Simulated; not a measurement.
Formation energies of neutral defects against the elements (graphite for carbon, diatomic gases, S8), in hcp Ru (eV), each at one geometry relaxed with PBE and evaluated with PBE, r2SCAN. Cell and caveats: 48-site cell; 4×4×4 shifted k-points; no spin–orbit coupling; no Hubbard U; energies good to tenths of an eV; the relaxation kept the symmetry of the starting site; flagged in the runs: for some of the defects a host that isn't quite at rest in this cell. The rows are drawn at random from this host's settled ones; left out are rows whose spin state changes with the functional.

```tsv
defect	PBE	r2SCAN
Al on the Ru site	-0.57	-0.67
Ru vacancy	2.78	3.00
Si on the Ru site	-0.39	-0.36
Os on the Ru site	-0.04	-0.05
Cl on the Ru site	3.80	3.69
Ni on the Ru site	0.35	0.54
Pd on the Ru site	0.52	0.52
S on the Ru site	2.00	2.00
Hf on the Ru site	-0.40	-0.75
```

PBE less r2SCAN: over the 9 rows with both numbers, mean 0.02 eV, median 0.00 eV, mean size 0.11 eV, from -0.22 to 0.34 eV.
